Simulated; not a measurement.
## Step by step: formation energy of ZnO (Pm-3n) from the elements

We look at the formation energy of ZnO (Pm-3n) from the elements. Reaction: Zn (hcp) + 1/2 O2 (gas) → ZnO (Pm-3n). A negative value means that the right-hand side lies lower. The value is per atom of the solid.

ZnO (Pm-3n), 12 atoms in the cell; this is a structure built by hand that this text hasn't matched to a measured one. Conventional cell: a = 5.657 Å, b = 5.657 Å, c = 5.657 Å, α = 90.00°, β = 90.00°, γ = 90.00°.

Setting: static, neutral cells (PAW) whose structures rest at the PBE level. The program runs with its default PAW set. Other levels take these structures. The lattices are those relaxed with PBE, so at other levels the solids can be strained, which adds to the spread. A dispersion term (D3(BJ), or D4 for r2SCAN) was computed beside these levels and is taken off wherever the name lacks it.

Total energies of the cells in eV, at zero smearing width. They compare only within one column; the weights balance every element.

| cell | atoms | weight | r2SCAN | PBE+D3(BJ) |
|---|---|---|---|---|
| ZnO (Pm-3n) | 12 | +1 | -23368.22703 | -23322.36304 |
| Zn (hcp) | 2 | −3 | -6651.32185 | -6638.86478 |
| O2 (gas) | 2 | −3 | -1131.96020 | -1129.94420 |

r2SCAN: (-23368.22703) − 3 × (-6651.32185) − 3 × (-1131.96020) = -18.381 eV; dividing by 12 atoms gives -1.53 eV/atom.

PBE+D3(BJ): (-23322.36304) − 3 × (-6638.86478) − 3 × (-1129.94420) = -15.936 eV; dividing by 12 atoms gives -1.33 eV/atom.

What follows from the r2SCAN value: A formula unit of ZnO has 2 atoms, so it forms with -1.5317 × 2 = -3.063 eV, or -295.5 kJ/mol at 96.485 kJ/mol per eV.
